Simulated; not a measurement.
# GaAs under a change: x(Co) = 0.25, 8 atoms, P-43m

Consider GaAs in the zinc blende structure (space group F-43m, No. 216; a = 5.7456 Å).

The other end (x = 1) is CoAs in the zinc blende structure (space group F-43m, No. 216; non-magnetic; a hypothetical phase, not in the database extracts checked): 17.93 Å³/atom, gap zero; this end may not be an ambient phase.

One thing is altered: Co replaces 25.0 % of the Ga, ordered in a cell of 8 atoms (starting symmetry P-43m) and fully relaxed.

The values are results of PBE, without spin-orbit coupling, not measurements. Settings: 8×8×8 k-points, 0.05 eV Fermi–Dirac smearing, for the changed cell.

The density goes up by 0.210 g/cm³, from 5.07 g/cm³ to 5.27 g/cm³ and the shortest interatomic distance falls by 0.205 Å to 2.283 Å. The band gap changes from 0.16 eV to zero and the mixing energy is +0.08 eV/atom (to 0.01 eV only: unlike meshes or grids) (against an end that may be hypothetical). The deviation of the volume from the linear (Vegard-type) interpolation is +0.4 % and the mean first-shell distances is Ga–As 2.496 Å (end compound 2.488 Å), Co–As 2.283 Å (end compound 2.267 Å).

Each cell is one ordered arrangement of few atoms, which overstates ordering effects compared with a random alloy. No phonon test of stability was made. Seeded moments were not kept for x(Co) = 0.25, 8 atoms, P-43m and Ga → Co. The final runs are not spin-polarised. A zero or small gap of GaAs can be the functional's error rather than a property of the material.
